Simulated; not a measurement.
Band gap (eV)

Cell A: Zn (hcp, P6₃/mmc), 2 atoms in the cell, k-point mesh 30×30×12 on the run's own vectors. Conventional cell: a = 2.6474 Å, b = 2.6474 Å, c = 5.0189 Å, α = 90.00°, β = 90.00°, γ = 120.00°.

Cell B: ZnO (wurtzite, P6₃mc), 4 atoms in the cell, k-point mesh 12×12×8 on the run's own vectors. Conventional cell: a = b = 3.279 Å, c = 5.294 Å, α = β = 90.00°, γ = 120.00°.

All numbers come from an electronic-structure code, plane waves with PAW, the program's default PAW set, cutoff 420 eV, 500 eV for r2SCAN. The structures are at rest with PBE; other levels are single points on them. Neutral cells; Fermi-Dirac smearing of at most 0.10 eV in the solids, energies taken to zero width. The lattices are those relaxed with PBE, so at other levels the solids can be strained, which adds to the spread. A dispersion term ran beside these levels; it doesn't touch the electrons. Gaps are highest filled to lowest empty Kohn-Sham level on the run's k-point mesh, states of defects and surfaces included; edges off the mesh make the true gap smaller, and under 0.08 eV counts as none.

```json
[
 {"system": "A", "PBE": "none", "r2SCAN": "none"},
 {"system": "B", "PBE": "0.74 (direct)", "r2SCAN": "…"}
]
```

Problem. Complete the blanks.

Solution. 
- B, r2SCAN: 1.17 (direct)
